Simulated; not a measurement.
# SiSe2 (model structure, started from the 3R-MoS2 type, R3m, No. 160, 3 atoms in the cell): properties by level of theory

| level (code) | equilibrium lattice constant a (Å) | lattice parameter c (Å) | enthalpy of formation (eV/atom) |
|---|---|---|---|
| PBE | 3.451 | ___ | 0.066 |
| PBEsol | 3.482 | 16.814 | -0.005 |
| PBE-D3(BJ) | 3.480 | 16.878 | ___ |

Q: What belongs in the gaps?

A: 
- PBE, lattice parameter c (Å): 19.496
- PBE-D3(BJ), enthalpy of formation (eV/atom): 0.009

The program's density-functional and Hartree–Fock values are scalar-relativistic unless marked +SOC, with PAW data made under PBE.

The computed numbers hold no vibrational or temperature effects.

A model structure was made by putting elements into a prototype or built by hand; it is no filed structure, need not be a known phase, and can be a saddle point held by its symmetry.
